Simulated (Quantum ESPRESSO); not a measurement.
# A self-consistent single point of Ca2Nb2O6F (Fd-3m, 22 atoms in the cell) with Quantum ESPRESSO

Computed with LDA (PZ), GBRV 1.5 ultrasoft (LDA) pseudopotentials (plane waves; Quantum ESPRESSO 7.5).

This input was run:

```fortran
&CONTROL
  calculation = 'scf'
  prefix = 'ca2nb2o6f'
  outdir = './work'
  pseudo_dir = './'
  tprnfor = .true.
  tstress = .true.
/
&SYSTEM
  ibrav = 0
  celldm(1) = 14.248740413
  nat = 22
  ntyp = 4
  ecutwfc = 40
  ecutrho = 320
  occupations = 'smearing'
  smearing = 'fd'
  degauss = 0.0099958
/
&ELECTRONS
  conv_thr = 1.0d-10
/
ATOMIC_SPECIES
F     18.9984  f_lda_v1.4.uspp.F.UPF
O     15.9990  o_lda_v1.2.uspp.F.UPF
Nb    92.9064  nb_lda_v1.uspp.F.UPF
Ca    40.0780  ca_lda_v1.uspp.F.UPF
ATOMIC_POSITIONS {crystal}
F     0.500000000    0.500000000    0.500000000
F     0.750000000    0.750000000    0.750000000
O     0.817900000    0.182100000    0.182100000
O     0.432100000    0.067900000    0.432100000
O     0.182100000    0.817900000    0.817900000
O     0.067900000    0.432100000    0.067900000
O     0.182100000    0.817900000    0.182100000
O     0.432100000    0.432100000    0.067900000
O     0.817900000    0.182100000    0.817900000
O     0.067900000    0.067900000    0.432100000
O     0.432100000    0.067900000    0.067900000
O     0.182100000    0.182100000    0.817900000
O     0.067900000    0.432100000    0.432100000
O     0.817900000    0.817900000    0.182100000
Nb    0.125000000    0.125000000    0.125000000
Nb    0.625000000    0.125000000    0.125000000
Nb    0.125000000    0.125000000    0.625000000
Nb    0.125000000    0.625000000    0.125000000
Ca    0.625000000    0.625000000    0.625000000
Ca    0.125000000    0.625000000    0.625000000
Ca    0.625000000    0.625000000    0.125000000
Ca    0.625000000    0.125000000    0.625000000
K_POINTS {automatic}
4 4 4  0 0 0
CELL_PARAMETERS {alat}
   0.000000000     0.707106781     0.707106781
   0.707106781     0.000000000     0.707106781
   0.707106781     0.707106781     0.000000000
```

Output (repeated stretches shortened):

```
     Message from routine setup:
     using ibrav=0 with symmetry is DISCOURAGED, use correct ibrav instead
     G-vector sticks info
     --------------------
     sticks:   dense  smooth     PW     G-vecs:    dense   smooth      PW
     Sum        4483    2233    625               197953    70049   10177

     bravais-lattice index     =            0
     lattice parameter (alat)  =      14.2487  a.u.
     unit-cell volume          =    2045.5704 (a.u.)^3
     number of atoms/cell      =           22
     number of atomic types    =            4
     number of electrons       =       178.00
     number of Kohn-Sham states=          107
     kinetic-energy cutoff     =      40.0000  Ry
     charge density cutoff     =     320.0000  Ry
     scf convergence threshold =      1.0E-10
     mixing beta               =       0.7000
     number of iterations used =            8  plain     mixing
     Exchange-correlation= SLA  PZ   NOGX NOGC
                           (   1   1   0   0   0   0   0)

     crystal axes: (cart. coord. in units of alat)
               a(1) = (   0.000000   0.707107   0.707107 )
               a(2) = (   0.707107   0.000000   0.707107 )
               a(3) = (   0.707107   0.707107   0.000000 )

     reciprocal axes: (cart. coord. in units 2 pi/alat)
               b(1) = ( -0.707107  0.707107  0.707107 )
               b(2) = (  0.707107 -0.707107  0.707107 )
               b(3) = (  0.707107  0.707107 -0.707107 )

     ./f_lda_v1.4.uspp.F.UPF
     Pseudo is Ultrasoft, Zval =  7.0
     Using radial grid of  799 points,  4 beta functions with:
     Q(r) pseudized with  8 coefficients,  rinner =    0.950   0.950   0.950

     ./o_lda_v1.2.uspp.F.UPF
     Pseudo is Ultrasoft + core correction, Zval =  6.0
     Using radial grid of  737 points,  5 beta functions with:
     Q(r) pseudized with  8 coefficients,  rinner =    0.900   0.900   0.900
   [... lines left out ...]
        20        Ca     tau(  20) = (   0.8838835   0.5303301   0.5303301  )
        21        Ca     tau(  21) = (   0.5303301   0.5303301   0.8838835  )
        22        Ca     tau(  22) = (   0.5303301   0.8838835   0.5303301  )

     number of k points=     8  Fermi-Dirac smearing, width (Ry)=  0.0100
                       cart. coord. in units 2pi/alat
        k(    1) = (   0.0000000   0.0000000   0.0000000), wk =   0.0312500
        k(    2) = (   0.1767767   0.1767767  -0.1767767), wk =   0.2500000
        k(    3) = (  -0.3535534  -0.3535534   0.3535534), wk =   0.1250000
        k(    4) = (   0.3535534   0.0000000   0.0000000), wk =   0.1875000
        k(    5) = (  -0.1767767  -0.5303301   0.5303301), wk =   0.7500000
        k(    6) = (   0.0000000  -0.3535534   0.3535534), wk =   0.3750000
        k(    7) = (  -0.7071068   0.0000000   0.0000000), wk =   0.0937500
        k(    8) = (  -0.7071068   0.3535534   0.0000000), wk =   0.1875000

     Dense  grid:   197953 G-vectors     FFT dimensions: (  96,  96,  96)

     Smooth grid:    70049 G-vectors     FFT dimensions: (  60,  60,  60)

     Initial potential from superposition of free atoms

     starting charge     177.9724, renormalised to     178.0000
     Self-consistent Calculation

     iteration #  1     ecut=    40.00 Ry     beta= 0.70
     Davidson diagonalization with overlap
     ethr =  1.00E-02,  avg # of iterations =  2.0

     total energy              =   -1254.44507293 Ry
     estimated scf accuracy    <       8.95429011 Ry

     iteration #  2     ecut=    40.00 Ry     beta= 0.70
     Davidson diagonalization with overlap
     ethr =  5.03E-03,  avg # of iterations =  5.5

     total energy              =   -1252.05556643 Ry
     estimated scf accuracy    <      36.55942690 Ry

     iteration #  3     ecut=    40.00 Ry     beta= 0.70
     Davidson diagonalization with overlap
     ethr =  5.03E-03,  avg # of iterations =  4.1

     total energy              =   -1259.08814773 Ry
     estimated scf accuracy    <       1.32229463 Ry

   [... 10 blocks of this kind left out ...]

     iteration # 14     ecut=    40.00 Ry     beta= 0.70
     Davidson diagonalization with overlap
     ethr =  6.56E-13,  avg # of iterations =  4.9

     total energy              =   -1259.22470633 Ry
     estimated scf accuracy    <          1.0E-10 Ry

     iteration # 15     ecut=    40.00 Ry     beta= 0.70
     Davidson diagonalization with overlap
     ethr =  1.00E-13,  avg # of iterations =  3.8
     End of self-consistent calculation

          k = 0.0000 0.0000 0.0000 (  8801 PWs)   bands (ev):

   -45.9954 -45.9851 -45.9851 -45.9851 -31.9548 -31.9291 -31.9291 -31.9291
   -22.4971 -22.4107 -22.4107 -22.4107 -22.3771 -22.3771 -22.2126 -22.2126
   -22.2126 -22.1955 -22.1955 -22.1955 -16.8052 -16.2526 -13.3041 -13.3041
   -13.3041 -13.1553 -13.1553 -13.1207 -13.1207 -13.1207 -13.0716 -13.0716
   -13.0716 -12.5652  -9.2713  -8.8639  -8.8639  -8.8639  -8.6805  -8.6805
    -7.6440  -7.5661  -7.5661  -7.5661  -7.5318  -7.5318   1.3810   1.3810
     1.3810   2.0366   2.0366   2.0366   2.7187   2.7187   2.7187   2.7542
     2.9858   2.9858   2.9858   3.1426   3.1426   3.1426   5.0359   5.4428
     5.4428   5.4428   5.5339   5.5339   5.7946   5.7946   5.7946   5.9473
     5.9473   5.9473   5.9826   5.9826   5.9826   6.0118   6.0118   6.0118
     6.4088   6.4088   6.7440   6.7440   6.7440   7.0172   7.0172   7.0172
    10.9884  10.9884  11.0213  11.1977  11.1977  11.1977  11.6031  11.6031
    11.6031  12.0694  12.0694  12.1645  12.1645  12.1645  13.0066  13.0066
    13.0066  13.0287  13.2694

          k = 0.1768 0.1768-0.1768 (  8765 PWs)   bands (ev):

   -45.9943 -45.9861 -45.9851 -45.9851 -31.9521 -31.9318 -31.9291 -31.9291
   -22.4774 -22.4004 -22.4004 -22.3941 -22.3609 -22.3609 -22.2371 -22.2371
   -22.2342 -22.2126 -22.1988 -22.1988 -16.7557 -16.3214 -13.2997 -13.2997
   -13.2251 -13.1523 -13.1523 -13.1211 -13.1211 -13.1195 -13.0826 -13.0826
   -13.0717 -12.6320  -9.1679  -8.7977  -8.7977  -8.7717  -8.5730  -8.5730
    -7.8419  -7.7476  -7.7476  -7.6120  -7.5594  -7.5594   1.4117   1.4117
     1.4773   1.9353   2.0103   2.0103   2.7214   2.8698   2.8698   2.9109
     3.1865   3.2108   3.2108   3.3714   3.3714   3.4494   4.6249   4.7858
     4.7858   5.2118   5.2118   5.2158   5.6239   5.6239   5.7429   5.7740
     5.8372   5.8372   5.8854   6.0187   6.0187   6.3492   6.3492   6.3808
     6.5450   6.5450   6.5518   6.7659   6.7659   6.9180   6.9722   6.9722
    11.1614  11.1614  11.3087  11.3424  11.3424  11.4813  11.5248  11.7297
    11.7297  12.0934  12.0934  12.2432  12.2577  12.2577  12.8412  12.9581
   [... lines left out ...]
     the Fermi energy is    11.0773 ev
!    total energy              =   -1259.22470633 Ry
   [... lines left out ...]
     atom   10 type  2   force =     0.00000000   -0.00000000   -0.06608536
     atom   11 type  2   force =    -0.06608536    0.00000000   -0.00000000
     atom   12 type  2   force =     0.00000000    0.00000000    0.06608536
     atom   13 type  2   force =     0.06608536    0.00000000    0.00000000
     atom   14 type  2   force =     0.00000000    0.00000000   -0.06608536
     atom   15 type  3   force =     0.00000000    0.00000000   -0.00000000
     atom   16 type  3   force =     0.00000000    0.00000000    0.00000000
     atom   17 type  3   force =     0.00000000    0.00000000   -0.00000000
     atom   18 type  3   force =    -0.00000000    0.00000000    0.00000000
     atom   19 type  4   force =    -0.00000000   -0.00000000    0.00000000
     atom   20 type  4   force =    -0.00000000    0.00000000    0.00000000
     atom   21 type  4   force =     0.00000000    0.00000000   -0.00000000
     atom   22 type  4   force =    -0.00000000    0.00000000   -0.00000000

     Total force =     0.228926     Total SCF correction =     0.000003

          total   stress  (Ry/bohr**3)                   (kbar)     P=      -54.75
  -0.00037219   0.00000000   0.00000000          -54.75        0.00        0.00
   0.00000000  -0.00037219   0.00000000            0.00      -54.75        0.00
   0.00000000   0.00000000  -0.00037219            0.00        0.00      -54.75

   JOB DONE.
```

The run converged in 15 iterations.

The starting cell comes from a database of published, mostly measured structures (it also holds non-ambient and calculated ones), without a prior relaxation at this level. Its lattice was rescaled by a random factor within 2.5 % of one. Spin polarisation is off. With a pressure of about -5 GPa the cell is away from its equilibrium volume at this level. Forces in this geometry exceed 1 eV/Å.

Cost on one core of a shared machine: roughly 7 min.
